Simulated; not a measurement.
A 109-atom cell of O interstitial in MgB2 (P6/mmm), charge 0, off equilibrium (a step of a relaxation). Method: PBE, PAW (plane waves to 420 eV). 4×4×4 shifted k-points, no spin polarisation. The relaxation began from host sites. No random moves were made, so the site's symmetry is held. Other starts of this defect can end lower.

```
109
Lattice="9.226 0.000 0.000 0.000 10.654 0.000 0.000 0.000 10.571" Properties=species:S:1:pos:R:3 pbc="T T T"
Mg    -0.022     0.000    -0.056
Mg     1.542     2.689    -0.019
B     -0.029     1.832     1.762
B      0.018     3.597     1.762
B      1.587     0.932     1.762
B      1.548     4.446     1.762
Mg    -0.022     0.000     3.580
Mg     1.542     2.689     3.542
B     -0.003     1.778     5.290
B     -0.002     3.553     5.291
B      1.538     0.889     5.281
B      1.537     4.440     5.294
Mg     0.001     0.000     7.047
Mg     1.537     2.664     7.047
B     -0.003     1.778     8.804
B     -0.002     3.553     8.803
B      1.538     0.889     8.813
B      1.537     4.440     8.800
Mg     0.004     5.327    -0.009
Mg     1.542     7.965    -0.019
B      0.018     7.057     1.762
B     -0.029     8.822     1.762
B      1.548     6.208     1.762
B      1.587     9.721     1.762
Mg     0.004     5.327     3.533
Mg     1.542     7.965     3.542
B     -0.002     7.100     5.291
B     -0.003     8.875     5.290
B      1.537     6.213     5.294
B      1.538     9.764     5.281
Mg    -0.003     5.327     7.047
Mg     1.537     7.990     7.047
B     -0.002     7.100     8.803
B     -0.003     8.875     8.804
B      1.537     6.213     8.800
B      1.538     9.764     8.813
Mg     3.119     0.000    -0.028
Mg     4.619     2.675    -0.009
B      3.119     1.792     1.762
B      3.066     3.553     1.762
B      4.618     0.881     1.762
B      4.601     4.440     1.762
Mg     3.119     0.000     3.552
Mg     4.619     2.675     3.533
B      3.078     1.779     5.293
B      3.076     3.553     5.292
B      4.615     0.889     5.295
B      4.613     4.441     5.290
Mg     3.074     0.000     7.047
Mg     4.613     2.665     7.047
B      3.078     1.779     8.801
B      3.076     3.553     8.803
B      4.615     0.889     8.800
B      4.613     4.441     8.804
Mg     3.074     5.327    -0.005
Mg     4.619     7.979    -0.009
B      3.066     7.101     1.762
B      3.119     8.862     1.762
B      4.601     6.213     1.762
B      4.618     9.773     1.762
Mg     3.074     5.327     3.529
Mg     4.619     7.979     3.533
B      3.076     7.101     5.292
B      3.078     8.875     5.293
B      4.613     6.213     5.290
B      4.615     9.765     5.295
Mg     3.077     5.327     7.047
Mg     4.613     7.988     7.047
B      3.076     7.101     8.803
B      3.078     8.875     8.801
B      4.613     6.213     8.804
B      4.615     9.765     8.800
Mg     6.146     0.000    -0.005
Mg     7.679     2.672    -0.006
B      6.121     1.808     1.762
B      6.143     3.574     1.762
B      7.633     0.908     1.762
B      7.689     4.437     1.762
Mg     6.146     0.000     3.529
Mg     7.679     2.672     3.530
B      6.150     1.778     5.292
B      6.150     3.553     5.290
B      7.685     0.888     5.294
B      7.686     4.440     5.289
Mg     6.152     0.000     7.047
Mg     7.687     2.666     7.047
B      6.150     1.778     8.803
B      6.150     3.553     8.805
B      7.685     0.888     8.800
B      7.686     4.440     8.806
Mg     6.147     5.327    -0.001
Mg     7.679     7.982    -0.006
B      6.143     7.080     1.762
B      6.121     8.846     1.762
B      7.689     6.217     1.762
B      7.633     9.745     1.762
Mg     6.147     5.327     3.525
Mg     7.679     7.982     3.530
B      6.150     7.101     5.290
B      6.150     8.875     5.292
B      7.686     6.213     5.289
B      7.685     9.765     5.294
Mg     6.150     5.327     7.047
Mg     7.687     7.988     7.047
B      6.150     7.101     8.805
B      6.150     8.875     8.803
B      7.686     6.213     8.806
B      7.685     9.765     8.800
O      0.371     0.000     1.762
```

### Question
Which atoms (counted from 1) feel the largest forces, and how much energy is released by the end of this relaxation?

### Answer

```csv
atom,Fx,Fy,Fz,size (eV/Å)
O109,2.95,0.00,0.00,2.95
Mg1,-0.80,0.00,-2.35,2.49
Mg7,-0.80,0.00,2.35,2.49
B3,-0.99,1.68,0.00,1.95
B22,-0.99,-1.68,0.00,1.95
```
Relaxation lowers the energy by 4.46 eV.
